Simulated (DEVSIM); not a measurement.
# Schottky contact on p-type In0.49Ga0.51P

Device: Schottky contact on p-type In0.49Ga0.51P, at 350 K.

```
layer (left to right)       material  thickness (μm)  Na (cm⁻³)  τn (s)  τp (s)
---------------------  -------------  --------------  ---------  ------  ------
1                      In0.49Ga0.51P           0.570     1.5e16  7.3e-9  7.3e-9
```

Left contact: Schottky, work function 5.11 eV, emission velocity 4.1e6 cm/s. Right contact: ohmic. Voltage is applied to the left contact. Recombination: SRH at mid-gap, radiative. Mobility is μmin + (μ − μmin)/(1 + (N/Nref)^α).

Constants are typed, rounded textbook-type inputs, not results; the design itself was drawn at random and stands for no fabricated device. Values at 300 K; Nc and Nv go as T^1.5, mobilities as T to minus their exponent, the gap by Varshni's rule with the affinity fixed.

| parameter | In0.49Ga0.51P |
|---|---|
| gap (eV) | 1.89 |
| affinity (eV) | 4 |
| permittivity | 11.8 |
| Nc (cm⁻³) | 9e17 |
| Nv (cm⁻³) | 1.3e19 |
| μn (cm²/Vs) | 1500 |
| μp (cm²/Vs) | 80 |
| μn,min | 400 |
| μp,min | 15 |
| Nref,n | 2e16 |
| Nref,p | 1.5e17 |
| αn | 0.7 |
| αp | 0.8 |
| T exponent of μn | 1.66 |
| T exponent of μp | 2 |
| B (cm³/s) | 1e-10 |
| Varshni α (eV/K) | 0.0005 |
| Varshni β (K) | 250 |

Model (solved in DEVSIM): 1D drift-diffusion, Boltzmann statistics, complete ionisation; no tunnelling, impact ionisation, image-force lowering or self-heating. Metal contacts follow the ideal Schottky-Mott rule: no Fermi-level pinning, no interface dipoles.

```
Property                                            Value
---------------------------------------------  ----------
Potential step across the device at zero bias     0.549 V
Largest field in the device at zero bias       49000 V/cm
Dark forward voltage at 1 A/cm²                   0.312 V
Dark forward voltage at 100 A/cm²                 0.513 V
```

Dark forward current:

```
V (V)  J (A/cm²)
-----  ---------
-0.05   -0.00019
-0.10    -0.0012
-0.15    -0.0060
-0.20     -0.030
-0.25      -0.15
-0.30      -0.70
-0.35       -3.1
-0.40        -12
-0.45        -38
-0.50        -87
-0.55       -150
-0.60       -230
-0.65       -320
-0.70       -420
-0.80       -620
-0.85       -720
-0.90       -820
-0.95       -930
-1.00      -1000
-1.05      -1100
-1.10      -1300
-1.15      -1400
-1.20      -1500
-1.25      -1600
-1.30      -1700
-1.35      -1800
-1.40      -1900
-1.45      -2000
```

Dark reverse current:

```json
[
 {"V (V)": "0.20", "J (A/cm²)": "5.2e-5"},
 {"V (V)": "0.50", "J (A/cm²)": "5.7e-5"},
 {"V (V)": "1.00", "J (A/cm²)": "6.4e-5"},
 {"V (V)": "1.50", "J (A/cm²)": "6.8e-5"},
 {"V (V)": "2.00", "J (A/cm²)": "7.2e-5"},
 {"V (V)": "3.00", "J (A/cm²)": "7.7e-5"},
 {"V (V)": "4.00", "J (A/cm²)": "8.0e-5"},
 {"V (V)": "5.00", "J (A/cm²)": "8.4e-5"},
 {"V (V)": "6.50", "J (A/cm²)": "8.8e-5"},
 {"V (V)": "8.00", "J (A/cm²)": "9.1e-5"},
 {"V (V)": "10.00", "J (A/cm²)": "9.4e-5"}
]
```
